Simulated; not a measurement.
An H-capped wurtzite SiC nanowire along [0001], 12 atoms a period besides the caps, stretched and compressed along its axis from its relaxed period of 5.202 Å, atoms relaxed at each length.

The numbers are results of PBE (plane waves to 420 eV, PAW), not measurements. Mesh 1×1×6. No spin polarisation. It repeats along c; a and b span vacuum. An idealised model, cut from the bulk lattice. It keeps the symmetry and period of its start, so it need not be a minimum against all distortions. Buckling under compression is shut out by symmetry and the short period. Energies are free energies at a Fermi–Dirac width of 0.02 eV, from the unstrained cell.

```json
[
 {"strain (%)": "-3.0", "energy (meV a period)": "+142", "axial force (nN)": "-2.97", "PBE gap (eV)": "4.70"},
 {"strain (%)": "-1.5", "energy (meV a period)": "+35", "axial force (nN)": "-1.43", "PBE gap (eV)": "4.70"},
 {"strain (%)": "0.0", "energy (meV a period)": "0", "axial force (nN)": "-0.01", "PBE gap (eV)": "4.69"},
 {"strain (%)": "+1.5", "energy (meV a period)": "+33", "axial force (nN)": "+1.33", "PBE gap (eV)": "4.67"},
 {"strain (%)": "+3.0", "energy (meV a period)": "+129", "axial force (nN)": "+2.60", "PBE gap (eV)": "4.66"},
 {"strain (%)": "+6.0", "energy (meV a period)": "+499", "axial force (nN)": "+4.95", "PBE gap (eV)": "4.63"}
]
```

The slope of the force at zero strain is 92 nN.
